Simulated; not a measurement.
# MgS: response to strain

Consider MgS in the rock salt structure (space group Fm-3m, No. 225).

```
MgS
1.0
    0.00000     2.61484     2.61484
    2.61484     0.00000     2.61484
    2.61484     2.61484     0.00000
Mg S
1 1
Cartesian
  0.00000   0.00000   0.00000
  2.61484   2.61484   2.61484
```

Cartesian axes are those of the cell as printed.

Strains are applied to the cell and any free atomic positions relax; under biaxial strain the out-of-plane vector relaxes too.

Method: PBE (plane waves to 420 eV, PAW, no spin-orbit coupling).

Notes on the quantities. energy relative to the base: free energy F.

```csv
"biaxial strain, plane normal [001], relaxed out of plane (%)",energy relative to the base (meV/atom)
0,0.0
0.5,0.4
1,1.7
1.5,?
2,6.4
2.5,9.8
3,13.8
```

Task: Fit ΔE = Aε² + Bε³ (ε in %) to the rows shown and predict the withheld row.

Result: Least squares on the printed values gives A = 1.74 and B = -0.069 meV/atom (largest residual 0.0 meV/atom); this predicts 3.7 meV/atom, and the run gives 3.7 meV/atom, in agreement.

No phonon test of stability was made.

The program is an electronic-structure code.
